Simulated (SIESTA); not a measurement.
# One base run on F2S2Hg3 (I2_13, 14 atoms in the cell) and variants with one or two settings moved

```
CELL_PARAMETERS angstrom
     -4.07000     4.07000     4.07000
      4.07000    -4.07000     4.07000
      4.07000     4.07000    -4.07000
ATOMIC_POSITIONS crystal
  F  0.08000 0.08000 0.08000
  F  0.50000 0.00000 0.42000
  F  0.42000 0.50000 0.00000
  F  0.00000 0.42000 0.50000
  S  0.57600 0.57600 0.57600
  S  0.50000 0.00000 0.92400
  S  0.92400 0.50000 0.00000
  S  0.00000 0.92400 0.50000
  Hg 0.25000 0.57800 0.32800
  Hg 0.75000 0.92200 0.17200
  Hg 0.32800 0.25000 0.57800
  Hg 0.17200 0.75000 0.92200
  Hg 0.57800 0.32800 0.25000
  Hg 0.92200 0.17200 0.75000
```

Base run A: LDA PW92, numerical atomic orbitals DZP, PseudoDojo LDA standard norm-conserving potentials (rewritten from UPF to PSML) (SIESTA), self-consistent single point.

Its settings: XC.functional = LDA; XC.authors = PW92; potentials = PseudoDojo LDA standard; PAO.BasisSize = DZP; PAO.EnergyShift = 0.005 Ry; MeshCutoff = 400 Ry; kgrid.MonkhorstPack = 4 4 4; OccupationFunction = FD; ElectronicTemperature = 0.1 eV; MaxSCFIterations = 150; SCF.Mixer.Method = Broyden; SCF.Mixer.Weight = 0.1; SCF.Mixer.History = 6; SCF.DM.Tolerance = 1.0E-05.

The starting cell comes from a database of published, mostly measured structures (it also holds non-ambient and calculated ones), without a prior relaxation at this level. Spin-orbit coupling is off. Values carry the incompleteness of an atom-centred basis. In the base run, with a pressure of about -5 GPa the cell is away from its equilibrium volume at this level.

Total energies depend on the potentials, the functional and any Hubbard or dispersion term, so they are compared only between runs that share all of them.

Run A gave: pressure (GPa) -4.93; largest force (eV/Å) 0.922; gap on the mesh (eV) 1.988.

Runs:
- B: XC.functional: LDA → GGA; XC.authors: PW92 → PBEsol; pseudopotentials: PseudoDojo LDA standard → PseudoDojo PBEsol standard [GGA PBEsol]
- C: XC.functional: LDA → GGA; XC.authors: PW92 → BLYP; pseudopotentials: PseudoDojo LDA standard → PseudoDojo PBE standard [GGA BLYP]

Task: What does run B change against A?

Result: The pressure goes from -4.93 to -1.77 GPa, the largest force goes from 0.922 to 1.129 eV/Å and the gap on the mesh goes from 1.988 to 2.041 eV.

Task: What does run C change against A?

Result: The pressure goes from -4.93 to 7.63 GPa, the largest force goes from 0.922 to 1.737 eV/Å and the gap on the mesh goes from 1.988 to 2.203 eV.

| run | pressure (GPa) | largest force (eV/Å) | gap on the mesh (eV) |
|---|---|---|---|
| A | -4.93 | 0.922 | 1.988 |
| B | -1.77 | 1.129 | 2.041 |
| C | 7.63 | 1.737 | 2.203 |

Left out of this page: 5 runs of the series held back from this collection.
